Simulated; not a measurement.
The reference is PbSe in the rock salt structure (space group Fm-3m, No. 225; a = 6.1016 Å). Axes: x, y, z lie along the cube axes.

Level of theory: PBEsol, no SOC.

Base values:

The valley order is L along ⟨111⟩ 0.17 eV; a point along ⟨110⟩, about 0.6 Å⁻¹ from Γ 1.03 eV.

Modification: tensor shear ε_xy = +1.14 % (engineering shear γ = 0.0228); the atoms relax in the strained cell.

### Question
Estimate the effect on the stress and valley order.

### Answer
The stress (xx, yy, zz, yz, xz, xy; compression positive) is (0.00, 0.00, -0.01, 0.00, 0.00, -0.40) GPa; the valley order (the lowest conduction-band minima on the path, energy above the VBM, named in the base's zone) goes from L along ⟨111⟩ 0.17 eV; a point along ⟨110⟩, about 0.6 Å⁻¹ from Γ 1.03 eV to L along [1-11] 0.06 eV; L along [111] 0.17 eV; a point along [1-10], about 0.6 Å⁻¹ from Γ 0.88 eV; a point along [110], about 0.6 Å⁻¹ from Γ 1.08 eV.

Spin-orbit coupling, missing from the scalar runs, can matter with Pb. The levels and masses belong to the bands next to the band gap. No phonon test of stability was made.
